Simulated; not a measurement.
Take CuI in the zinc blende structure (space group F-43m, No. 216; a = 6.0230 Å) as the base.

Now apply this change: full substitution Cu → Ag; the structure is relaxed again.

Calculations: r2SCAN, no spin-orbit coupling.

Base, band edges from the VBM (valence, conduction): X -1.56, 2.90; W -1.31, 4.87; L -0.74, 2.57; Γ 0.00, 1.67; K -1.30, 3.36; U -1.30, 3.36 eV.

Give the band edges at the high-symmetry points of the new zone, measured from its valence-band maximum.


```
point  valence edge (eV)  conduction edge (eV)
-----  -----------------  --------------------
Γ                   0.00                  1.82
X                  -1.70                  4.01
U                  -1.35                  4.37
K                  -1.35                  4.37
L                  -0.68                  3.26
W                  -1.56                  5.17
```

The gap is 1.82 eV, direct at Γ.

Spin-orbit coupling, missing from the scalar runs, can matter with I. No phonon test of stability was made. All final runs are without spin polarisation.
